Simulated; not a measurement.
The parent structure is SiC (space group P6_3mc, No. 186).

```yaml
crystal:
  lattice:
    - [3.05845, 0.00000, 0.00000]
    - [-1.52923, 2.64870, 0.00000]
    - [0.00000, 0.00000, 10.01200]
  atoms:
    - { symbol: Si, position: [0.00000, 0.00000, 0.50031] }
    - { symbol: Si, position: [0.00000, 0.00000, 0.00031] }
    - { symbol: Si, position: [0.33333, 0.66667, 0.25025] }
    - { symbol: Si, position: [0.66667, 0.33333, 0.75025] }
    - { symbol: C, position: [0.00000, 0.00000, 0.31286] }
    - { symbol: C, position: [0.00000, 0.00000, 0.81286] }
    - { symbol: C, position: [0.33333, 0.66667, 0.06221] }
    - { symbol: C, position: [0.66667, 0.33333, 0.56221] }
```

Cartesian axes are those of the cell as printed.

Calculations: LDA, no spin-orbit coupling.

Now apply this change: every lattice vector is stretched by 1.50 %; the atoms relax in the strained cell.

Problem. Predict the stress tensor and what it implies for the stiffness.

Solution. Stress of the strained cell less that of the base (GPa, compression positive):
```
  -9.46    0.00    0.00
   0.00   -9.46    0.00
   0.00    0.00   -9.34
```

Then B = −ΔP/(ΔV/V₀) with ΔV/V₀ = 0.0457 gives secant stiffness values (nonlinear terms included at this strain): B (at held cell shape, above the free-shape value) ≈ 206 GPa.

As a check, the harmonic strain energy −½ V₀ Δσ:ε is 13 meV/atom; the computed energy rise is 14 meV/atom.

Stability against distortions was not tested.
